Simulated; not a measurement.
Seebeck coefficient (μV/K, mean over directions) of n-type monolayer SnS against carrier density, HSE06, rigid bands. Computed gap 2.08 eV; densities at which minority carriers matter at this gap, or further valleys turn the trend, are left out. Conductivity mass 0.21 mₑ (harmonic mean over directions), N_c = 4.5e12 cm⁻² at 300 K.

```json
[
 {"electron density": "1.9e9 cm⁻²", "300 K": "(withheld)", "500 K": "-907"},
 {"electron density": "1.9e10 cm⁻²", "300 K": "(withheld)", "500 K": "-709"},
 {"electron density": "1.9e11 cm⁻²", "300 K": "-448", "500 K": "-510"},
 {"electron density": "5.7e11 cm⁻²", "300 K": "-354", "500 K": "-416"},
 {"electron density": "1.9e12 cm⁻²", "300 K": "-251", "500 K": "-314"},
 {"electron density": "5.7e12 cm⁻²", "300 K": "-162", "500 K": "-224"},
 {"electron density": "1.9e13 cm⁻²", "300 K": "-90", "500 K": "-139"},
 {"electron density": "5.7e13 cm⁻²", "300 K": "-49", "500 K": "-82"},
 {"electron density": "1.9e14 cm⁻²", "300 K": "-29", "500 K": "-50"}
]
```

**Question.** What belongs in the gaps?

**Answer.** 
- 1.9e9 cm⁻², 300 K: -845
- 1.9e10 cm⁻², 300 K: -646

Rigid bands with a gap fixed in temperature, one relaxation time for all states, no polarons or phonon drag, and whether or not such doping can be reached. Spin-orbit coupling is left out. Geometry: cell and atoms relaxed with PBE.
